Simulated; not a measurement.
BP, alloy series

The reference is BP in the zinc blende structure (space group F-43m, No. 216).

```
BP
1.0
    0.00000     2.26828     2.26828
    2.26828     0.00000     2.26828
    2.26828     2.26828     0.00000
P B
1 1
Direct
  0.75000   0.75000   0.75000
  0.00000   0.00000   0.00000
```

The other end (x = 1) is AuB in the zinc blende structure (space group F-43m, No. 216; a hypothetical phase, not in the database extracts checked): 15.23 Å³/atom, gap zero; this end may not be an ambient phase.

Au replaces a fraction x of P; each row is one arrangement (x, atoms in the cell, starting space group or random), fully relaxed.

Calculations: unnamed code, r2SCAN, PAW, cutoff 500 eV, scalar-relativistic without spin-orbit coupling.

Candidates:
(a) x(Au) = 0.75, 8 atoms, Cm
(b) x(Au) = 0.5, 4 atoms, R3m
(c) x(Au) = 0.25, 8 atoms, Pmm2

Notes on the quantities. mixing energy: to 0.01 eV only: unlike meshes or grids; against an end that may be hypothetical.

Question: Order them by mixing energy, lowest first.

Answer: (a) x(Au) = 0.75, 8 atoms, Cm (-0.03 eV/atom), (b) x(Au) = 0.5, 4 atoms, R3m (+0.06 eV/atom), (c) x(Au) = 0.25, 8 atoms, Pmm2 (+0.11 eV/atom)

These are small ordered cells, not random alloys; other orderings at the same x differ. No phonon test of stability was made. The final runs are not spin-polarised. Under x(Au) = 0.75, 8 atoms, Cm the cell changed shape so far that it is another structure.
